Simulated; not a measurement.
HfN: response to strain

Base system: HfN in the rock salt structure (space group Fm-3m, No. 225; a = 4.548 Å; relaxed with 0.1 eV smearing). Axes: x, y, z lie along the cube axes.

Strains are applied to the cell and any free atomic positions relax.

The values are results of PBE (plane waves to 420 eV, PAW, no SOC), not measurements.

Candidates:
(a) uniaxial strain ε_zz = −0.50 %
(b) uniaxial strain ε_zz = −3.00 %
(c) uniaxial strain ε_zz = −1.50 %

Notes on the quantities. energy relative to the base: free energy F.

Q: Order them by energy relative to the base, lowest first.

A: (a) uniaxial strain ε_zz = −0.50 % (+0.5 meV/atom), (c) uniaxial strain ε_zz = −1.50 % (+5.0 meV/atom), (b) uniaxial strain ε_zz = −3.00 % (+21 meV/atom)

No phonon test of stability was made. The final runs are not spin-polarised. An odd electron count without spin: HfN.

The program is a code for electronic structure.
